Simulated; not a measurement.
Base system: BAs in the wurtzite structure (space group P6_3mc, No. 186; a = 3.354 Å, c = 5.554 Å; a cell from a computed database, its experimental status unchecked). Axes: x lies along a and z along c of the hexagonal cell.

Now apply this change: tensor shear ε_yz = +0.99 % (engineering shear γ = 0.0198), atoms relaxed at fixed cell.

Levels (PAW): PBEsol (420 eV, scalar-relativistic without spin-orbit coupling); r2SCAN (500 eV, scalar-relativistic without spin-orbit coupling); HSE06 (420 eV, spin-orbit coupling left out); PBEsol+SOC (420 eV, noncollinear with spin-orbit coupling).

One geometry, relaxed with PBEsol, under each level:

Notes on the quantities. electron mass: principal values; hole mass: principal values.

The valence-band top lists the three highest levels at Γ (Kramers pairs under SOC), from the VBM.

```tsv
level	band gap	lowest conduction level above the VBM at special points	valence-band top at Γ	electron mass	hole mass	pressure
PBEsol	0.99 eV	Y₂ 0.99 eV; V₂ 0.99 eV; C₂ 1.17 eV; C 1.17 eV	0.00, -0.03, -0.43 eV	0.12, 1.2, 1.4 mₑ (at Y₂)	0.17, 0.41, 0.54 mₑ (at Γ)	0.01 GPa
r2SCAN	1.28 eV	Y₂ 1.28 eV; V₂ 1.29 eV; C₂ 1.49 eV; C 1.49 eV	–	0.12, 1.2, 1.4 mₑ (at Y₂)	0.16, 0.38, 0.50 mₑ (at Γ)	1.53 GPa
HSE06	[?]	[?]	–	–	–	–
PBEsol+SOC	0.94 eV	Y₂ 0.94 eV; V₂ 0.94 eV; C₂ 1.12 eV; C 1.12 eV	0.00, -0.12, -0.52 eV	0.12, 1.2, 1.4 mₑ (at Y₂)	0.23, 0.27, 0.45 mₑ (at Γ)	0.00 GPa
```

Give the withheld HSE06 results.


- HSE06, band gap: 1.73 eV
- HSE06, lowest conduction level above the VBM at special points: Y₂ 1.73 eV; V₂ 1.74 eV; C₂ 1.90 eV

Single points use the geometry relaxed with PBEsol. Their cutoffs differ, which shifts pressures a little. HSE06 was sampled on its mesh, a few special points and the semilocal edge points, so its gap is an upper bound. Differences between runs with and without spin-orbit coupling are approximate. The change is an imposed strain. Masses are band curvatures over ±0.01 Å⁻¹ around the edge. Whether these cells are dynamically stable was not tested. This is not the structure that BAs has at room temperature and ambient pressure. Labels are those of the standard path for the cell's own space group.
